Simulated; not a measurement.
**Defect calculation: V_Cu+Mg_Cu in fcc Cu**

Computed with PBE, PAW (plane waves to 420 eV). Details: 32-site cell; 6×6×6 shifted k-points; start: the Cu site; Cu 2.57 Å away; no Hubbard U; energies good to tenths of an eV; the relaxation kept the symmetry of the starting site; relaxed from one start, so a lower configuration may exist.

Neighbours after relaxation, in Å: of the emptied site: Mg 2.35; of the Mg atom: Cu 2.56, Cu 2.56, Cu 2.56, Cu 2.56, Cu 2.61, Cu 2.61, Cu 2.69, Cu 2.69 (the shell may go on).

Formation energies E_f are those of the neutral cell. Chemical conditions: impurity bounded by its compound with the host (Δμ(Cu) = 0.00 eV, Δμ(Mg) = -0.45 eV, bounded by MgCu2 (Fd-3m); only phases computed here count, gases as isolated molecules at 0 K). Reference phases: Cu: fcc Cu, Mg: hcp Mg.

| charge | moment (μB) | point group | largest move off a lattice site (Å) | E_f, impurity bounded by its compound with the host (eV) |
|---|---|---|---|---|
| 0 | not spin-polarised | C2v | 0.21 | 1.27 |

Point groups are those of the whole cell at tolerances of 0.03 and 0.1 Å ("near" where only the looser one holds); none is given for unsettled states.

All states together cost roughly 100 core-minutes.
